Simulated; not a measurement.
The parent structure is HfN in the rock salt structure (space group Fm-3m, No. 225; a = 4.468 Å; relaxed with 0.1 eV smearing). Axes: x, y, z lie along the cube axes.

The values are results of plane-wave PAW DFT at the LDA level (unnamed code 420 eV), no SOC, not measurements.

Perturbation: every lattice vector is shortened by 3.00 %, atoms relaxed at fixed cell.

Predict the stress tensor and what it implies for the stiffness.

Stress of the strained cell less that of the base (GPa, compression positive):
```
   33.4     0.0     0.0
    0.0    33.4     0.0
    0.0     0.0    33.4
```

Then B = −ΔP/(ΔV/V₀) with ΔV/V₀ = -0.0873 gives secant stiffness values (nonlinear terms included at this strain): B ≈ 383 GPa.

As a check, the harmonic strain energy −½ V₀ Δσ:ε is roughly 100 meV/atom (rounded to two figures); the computed energy rise is 94 meV/atom.

Stability against distortions was not tested. All final runs are without spin polarisation.
